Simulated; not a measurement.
A self-consistent single point of Ca (P6_3/mmc, 2 atoms in the cell) with the unnamed code

Method: r2SCAN, default PAW files made with PBE (plane waves; the unnamed code).

Input as run:

Unnamed-code input:
```yaml
crystal:
  lattice:
    - [3.98000000, 0.00000000, 0.00000000]
    - [-1.99000000, 3.44678100, 0.00000000]
    - [0.00000000, 0.00000000, 6.52000000]
  atoms:
    - { symbol: Ca, position: [0.33333300, 0.66666700, 0.25000000] }
    - { symbol: Ca, position: [0.66666700, 0.33333300, 0.75000000] }
basis:
  ecutwfc: 500.0
kpoints:
  mp_grid:
    grid: [13, 13, 7]
hamiltonian:
  xc: r2scan
  pseudopotentials:
    kind: paw
scf:
  occupations:
    method: methfessel_paxton
    width: 0.05
output:
  forces: true
  eigenvalues: true
  stress: true
```

Output (repeated stretches shortened):

```
WARN the atoms were moved onto the symmetric positions of the space group found under crystal.symmetry.tolerance 1.0e-5 (fractional …
WARN dft: RAYON_NUM_THREADS=1 ignored (pool sized by the plan → 1); use --threads N
Pseudopotentials: kind: paw
Pseudopotential: Ca, paw, valence charge 10
Crystal: 2 atoms, lattice volume = 89.443 Å³
Basis set: ecut = 500 eV, 2273 PW (Γ), exchange–correlation on 120×120×192 points (64 copies of the dense FFT grid, shifted against one another)
Bands: 14, of which v1, the nominal top of the filled ones, is band 10 counted from 1 (9 counted from 0)
Symmetry: 24 space group operations
Space group: P63/mmc (ITA 194), of the structure as read, at distance tolerance 4.5e-5 Å
k-points: 84 of 1183
PAW frozen core: Ca, regenerated for the run's functional
Initial density: superposition of atomic densities (neutral atoms: chi_scale 0, normalization atom), corrected by the library's trained network
Initial wavefunctions: pseudopotential atomic-orbital guess
Eigensolver: davidson
Functional: x = r2scan, c = r2scan; τ floored in thin density (d = 2e-4 eV/Å³)
SCF iter   1: F=—  HF=-3643.300600 eV  |F-HF|=—  |Δ(HF+E_count)|=         —  Δρ=4.57e-3  dr2=2.27e-2  dr2_τ=2.03e-3  ethr=1.77e-3  ⟨swp⟩=7.7  Hψ=8044  notcnv=0
all-band conjugate gradients solve this SCF's bands
preconditioner: auto → Kerker (q_TF=auto, 2.126 Å⁻¹)
SCF iter   2: F=—  HF=-3643.329712 eV  |F-HF|=—  |Δ(HF+E_count)|=   2.91e-2  S|Δr|=    0.00e0  Δρ=2.46e-3  dr2=8.47e-3  dr2_τ=1.25e-4  ethr=1.13e-4  ⟨swp⟩=2.7  Hψ=2811  notcnv=0
SCF iter   3: F=—  HF=-3643.328337 eV  |F-HF|=—  |Δ(HF+E_count)|=   1.38e-3  S|Δr|=    0.00e0  Δρ=6.81e-4  dr2=9.38e-4  dr2_τ=2.93e-5  ethr=4.23e-5  ⟨swp⟩=3.0  Hψ=2230  notcnv=0
SCF iter   4: F=—  HF=-3643.328205 eV  |F-HF|=—  |Δ(HF+E_count)|=   1.31e-4  S|Δr|=    0.00e0  Δρ=1.26e-4  dr2=9.04e-6  dr2_τ=1.74e-6  ethr=4.69e-6  ⟨swp⟩=3.0  Hψ=2018  notcnv=0
SCF iter   5: F=—  HF=-3643.328213 eV  |F-HF|=—  |Δ(HF+E_count)|=   7.95e-6  S|Δr|=    0.00e0  Δρ=1.79e-5  dr2=2.54e-7  dr2_τ=5.00e-8  ethr=4.52e-8  ⟨swp⟩=2.0  Hψ=2025  notcnv=0
SCF iter   6: F=-3643.328214 eV  HF=-3643.328214 eV  |F-HF|=5.55e-9  |Δ(HF+E_count)|=   4.65e-7  S|Δr|=    0.00e0  Δρ=4.14e-6  dr2=1.54e-8  dr2_τ=1.26e-9  ethr=5.00e-10  ⟨swp⟩=6.0  Hψ=5870  notcnv=0
SCF 1 converged in 6 iterations: F = -3643.328214 eV  dr2 = 1.54e-8
SCF converged after 6 iterations
Stability not checked (fill_not_monotonic)
Free energy (F): -3643.328214 eV
Harris-Foulkes:  -3643.328214 eV  (|F-HF|=5.55e-9)
Internal energy: -3643.328949 eV  (E = F + TS)
E sigma→0 (E₀):  -3643.328398 eV
Entropy (-TS):   0.000735 eV (0.368 meV/atom)
Fermi energy:    4.661412 eV
--- Per-component energies (eV) ---
  E_band       = -377.665447
  E_kinetic    = 549.084805
  E_local      = -1727.809352  (includes V_loc(G=0)·N_el)
  E_nonlocal   = 126.178848
  E_hartree    = 577.912549
  E_xc         = -269.296253
  E_vxc        = -381.862190  (∫ρ·V_xc dr)
  E_paw        = -1727.295084  (= ΣΔE_a)
  E_vpaw       = -122.248275  (= ΣTr[D̂ρ^β])
  E_aug_tail   = -0.000008  (compensation charges beyond the density's cutoff)
  E_vtau       = 23.166274  (kinetic-family band-sum trace: ∫τ·v_τ [+ j·A + Jᵃ·Aᵃ] dr)
  E_ewald      = -1171.663123
  E_core_change = -0.441331  (= ΣΔE_core)
  E_smearing   = 0.000735  (= −TS)
  E_closure    = -0.000000  (closes the sum)
  Σ components = -3643.328214   (vs F -3643.328214, Δ=0.00e0)
--- Forces (eV/Å), atoms counted from 1 ---
  atom   1  Ca    -0.00000000     0.00000000    -0.00000000
  atom   2  Ca    -0.00000000    -0.00000000     0.00000000
  max |Σ_I F_I| component: 1.62e-17 eV/Å
--- Stress (GPa, compression-positive) ---
       -0.583244      -0.000000       0.000000
       -0.000000      -0.583244       0.000000
        0.000000       0.000000      -0.396489
  P = ⅓ Tr σ = -0.5210 GPa (-5.210 kbar)
  The stress holds the Pulay correction. Without it, at fixed plane waves, as pw.x and ABINIT print it: P = -0.5336 GPa
--- Band table (eV; the first three rows and the last of 84) ---
  k-point 0: bands = ["-39.3421", "-39.3313", "-19.4830", "-19.3911", "-19.3911", "-19.3751", "-19.3751", "-19.3661", "0.3894", "3.6371", "4.2343", "7.1685", "7.1767", "7.1767"]
  k-point 1: bands = ["-39.3416", "-39.3319", "-19.4773", "-19.3903", "-19.3903", "-19.3759", "-19.3759", "-19.3719", "0.4772", "3.1076", "4.7294", "7.0790", "7.1519", "7.1519"]
  k-point 2: bands = ["-39.3401", "-39.3334", "-19.4613", "-19.3884", "-19.3881", "-19.3881", "-19.3781", "-19.3781", "0.7367", "2.3842", "5.3663", "6.8225", "7.1223", "7.1223"]
  k-point 83: bands = ["-39.3286", "-39.3284", "-19.4675", "-19.4672", "-19.4462", "-19.4394", "-19.3928", "-19.3908", "4.4360", "4.7231", "4.9188", "5.0118", "5.4308", "5.5402"]
```

The run converged in 6 iterations.

The cell is that of hexagonal Ca measured at about 723 K, without a prior relaxation at this level. The calculation is static, so its pressure leaves out the thermal motion that expands the measured cell. The unnamed code's pressure includes its estimate of the finite-basis (Pulay) stress.
